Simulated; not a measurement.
Consider NbN in the rock salt structure (space group Fm-3m, No. 225; a = 4.380 Å).

Structures relaxed with PBEsol (PAW, spin-orbit coupling left out).

Base:

Simulated powder pattern, Cu Kα1, λ = 1.54056 Å (kinematic, ideal powder, no thermal factors, no anomalous dispersion; the 10 strongest lines at most, above 2 %, up to 2θ = 90°):

| 2θ (°) | I/Imax (%) | hkl |
|---|---|---|
| 35.47 | 100 | (111) |
| 41.18 | 86 | (200) |
| 59.66 | 54 | (220) |
| 71.36 | 41 | (311) |
| 75.06 | 18 | (222) |
| 89.41 | 8.8 | (400) |

Perturbation: a fraction x = 0.333 of the Nb sites is given to V, ordered in a cell of 6 atoms (starting symmetry Immm) and fully relaxed.

Starting cell:

```xyz
6
Lattice="0.0000 -2.1413 -2.1413 -4.2826 0.0000 0.0000 2.1413 4.2826 -2.1413" Properties=species:S:1:pos:R:3 pbc="T T T"
N      0.0000     0.0000     0.0000
N      0.0000     2.1413    -2.1413
N     -2.1413     0.0000    -2.1413
Nb     0.0000     4.2826    -2.1413
Nb    -2.1413     2.1413    -2.1413
V      0.0000     0.0000    -2.1413
```

Question: Where do the lines fall after the change?

Answer: 
Simulated powder pattern, Cu Kα1, λ = 1.54056 Å (kinematic, ideal powder, no thermal factors, no anomalous dispersion; the 10 strongest lines at most, above 2 %, up to 2θ = 90°):

```tsv
2θ (°)	I/Imax (%)	hkl
36.20	100	(013)
41.90	32	(020)
42.11	62	(103)
60.92	38	(123)
61.06	9.3	(006)
61.10	9.4	(200)
72.81	13	(033)
73.09	13	(116)
73.12	13	(213)
76.84	9.3	(220)
```

The indices refer to each structure's own conventional cell; one index is shown for lines that coincide. The space group is now Immm (No. 71).

Other magnetic orders, which the real material may have, were not ruled out. Each cell is one ordered arrangement of few atoms, which overstates ordering effects compared with a random alloy. Whether these cells are dynamically stable was not tested. Spin-polarised in the final run: Nb2VN3; the other runs are not.
